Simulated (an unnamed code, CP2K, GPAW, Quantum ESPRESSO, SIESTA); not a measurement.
## Code comparison for SrFe₂As₂ (I4/mmm, 5 atoms in the cell)

Self-consistent single point.

```
CELL_PARAMETERS angstrom
     -1.96205     1.96205     5.83556
      1.96205    -1.96205     5.83556
      1.96205     1.96205    -5.83556
ATOMIC_POSITIONS crystal
  Sr 0.00000 0.00000 0.00000
  Fe 0.25000 0.75000 0.50000
  Fe 0.75000 0.25000 0.50000
  As 0.64900 0.64900 0.00000
  As 0.35100 0.35100 0.00000
```

Shared settings, as the unnamed code writes them: kpoints.mp_grid.grid = 6 6 6; scf.occupations.method = gaussian; scf.occupations.width = 0.2 eV. Potentials and cutoffs stand in the table.

```json
[
 {"code": "GPAW", "model": "LDA (Perdew-Wang 92), GPAW PAW datasets LDA (gpaw-data 1.0.1)", "pressure (GPa)": "-4.80", "largest force (eV/Å)": "0.005", "cutoff": "800 eV"},
 {"code": "CP2K", "model": "LDA (Pade form), GPW, DZVP-MOLOPT-SR-GTH basis, GTH-PADE potentials (GTH_POTENTIALS)", "pressure (GPa)": "-4.48", "largest force (eV/Å)": "0.117", "cutoff": "grid 600 Ry"},
 {"code": "unnamed code", "model": "LDA (PW92), PAW files made with PBE", "pressure (GPa)": "-5.57", "largest force (eV/Å)": "0.118", "cutoff": "default"},
 {"code": "Quantum ESPRESSO", "model": "LDA (PZ), PSlibrary ultrasoft (LDA) pseudopotentials", "pressure (GPa)": "-4.55", "largest force (eV/Å)": "0.043", "cutoff": "55 Ry"},
 {"code": "SIESTA", "model": "LDA PW92, numerical atomic orbitals DZP, PseudoDojo LDA standard norm-conserving potentials (rewritten from UPF to PSML)", "pressure (GPa)": "0.70", "largest force (eV/Å)": "0.421", "cutoff": "grid 300 Ry"}
]
```

All five runs are without spin polarisation, so the values are for the non-magnetic state. The stripe antiferromagnetic order that SrFe₂As₂ takes at low temperature cannot be reached.

The spread over the programs that give each value: pressure within 6.27 GPa; largest force within 0.416 eV/Å.

CP2K and SIESTA use small atom-centred bases, whose incompleteness enters pressures, forces and empty levels differently from a plane-wave cutoff. The unnamed code's pressure is given at a fixed set of plane waves, as the other plane-wave codes print theirs; with its correction for the finite basis it is -5.51 GPa. The same LDA comes in different parametrisations, which differ slightly. In the pressure, SIESTA (by 5.50) lies more than 1 GPa from the median of the plane-wave programs.

The starting cell comes from a database of computed structures (which also holds hypothetical and non-ambient phases and stackings), without a prior relaxation at this level.

Left out of this page: Elk (not drawn, or without a comparable value).

Keys are those of the unnamed code.
